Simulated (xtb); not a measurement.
xtb 6.7.1, GFN2-xTB: V(S)(NMe2)(NEt2)2 (CC[N](CC)[V](=[S])([N](C)C)[N](CC)CC), 41 atoms. The geometry is a generated start, not checked to be a minimum at this level.

```
Quantity                  Result
-----------------  -------------
run flags                 --grad
method                  GFN2-xTB
--acc                1 (default)
--etemp (K)        300 (default)
basis functions               98
valence electrons             92
```

Charge 0 and multiplicity 1 are set for this test and not shown to be the ground state.

One run each on 1 thread. Values of broydamp tried: 0.02, 0.05, 0.1, 0.2, 0.4 (default), 0.6, 0.8, 1.

Question: Predict the course of the SCC iterations along this series.

Answer: Fewest SCC iterations: 0.1 with 18. The count rises to 40 at 0.02. All converge to one solution.

```tsv
broydamp	SCC iterations	end
0.02	40	same solution
0.05	27	same solution
0.1	18	same solution
0.2	20	same solution
0.4 (default)	20	same solution
0.6	21	same solution
0.8	28	same solution
1	28	same solution
```
